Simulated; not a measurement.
**Ge (diamond structure), cut as sphere centred on a bond, 38 Ge atoms under an ending of 30 H atoms, 1.20 nm across, dimers on {100} faces**

Method: PBE (plane waves to 420 eV, PAW).

k-points: zone centre alone; occupations: Fermi-Dirac, 0.020 eV; spin polarisation not allowed. No spin-orbit coupling.

 The relaxation kept the symmetry of its start, so a lower minimum of less symmetry isn't excluded.

Levels round the gap, from the highest filled one. The participation number counts the atoms that a level spreads over, the last column its weight on the outer atoms and the ending.

```csv
level,E (eV),participation number,weight
"filled, level 274",-0.46,49,0.74
"filled, level 275",-0.46,49,0.74
"filled, level 276",-0.29,35,0.61
"filled, level 277",-0.29,35,0.61
"filled, level 278",-0.18,37,0.76
"filled, level 279",-0.18,37,0.76
"filled, level 280",-0.10,34,0.82
"filled, level 281",0.00,20,0.55
"empty, level 282",2.17,47,0.98
"empty, level 283",2.38,48,0.97
"empty, level 284",2.38,48,0.97
"empty, level 285",2.73,30,0.57
"empty, level 286",2.92,47,0.95
"empty, level 287",2.92,47,0.95
"empty, level 288",3.04,30,0.55
"empty, level 289",3.10,47,0.89
```
